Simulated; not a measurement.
Subject: the strain energy of Si, cell A over cell B. The value is E(A) − E(B), in meV per atom.

A: diamond Si strained to Imma symmetry (not the high-pressure Imma phase), 4 atoms in the cell: lattice held at the given values, k-point mesh 6×8×8 on the run's own vectors.
```yaml
crystal:
  lattice:
    - [5.54200, 0.00000, 0.00000]
    - [0.00000, 3.91879, 0.00000]
    - [0.00000, 0.00000, 3.76338]
  atoms:
    - { symbol: Si, position: [0.00250, 0.00000, 0.00000] }
    - { symbol: Si, position: [0.24750, 0.50000, 0.00000] }
    - { symbol: Si, position: [0.50250, 0.50000, 0.50000] }
    - { symbol: Si, position: [0.74750, 0.00000, 0.50000] }
```

B: Si (diamond, Fd-3m), 2 atoms in the cell, k-point mesh 10×10×10 on the run's own vectors.
```yaml
crystal:
  lattice:
    - [0.00000, 2.73485, 2.73485]
    - [2.73485, 0.00000, 2.73485]
    - [2.73485, 2.73485, 0.00000]
  atoms:
    - { symbol: Si, position: [0.75000, 0.75000, 0.75000] }
    - { symbol: Si, position: [0.50000, 0.50000, 0.50000] }
```

All numbers come from an electronic-structure code, plane waves with PAW, its PAW set soft_1, cutoff 420 eV, 500 eV for r2SCAN. The structures are at rest with PBE, within the held lattices; other levels are single points on them. HSE06 runs on coarser k-point meshes, mended by the PBE difference between the two meshes. Neutral cells; Fermi-Dirac smearing of at most 0.05 eV in the solids, energies taken to zero width. The lattices are those relaxed with PBE or held as stated, so at other levels the solids can be strained, which adds to the spread. A dispersion term (D3(BJ), or D4 for r2SCAN) was computed beside these levels and is taken off wherever the name lacks it. Nuclei at rest; no vibrational terms.

### Question
What is the computed value (r2SCAN)?

### Answer
11 meV/atom for A less B, so Si (diamond, Fd-3m) (B) lies lower.

### Question
What do the other levels give, and how wide is the spread?

### Answer
```tsv
Level	value (meV/atom)	less r2SCAN
PBE	10	-1
HSE06	9	-2
```

The levels span only 2 meV/atom, too little to tell them apart.
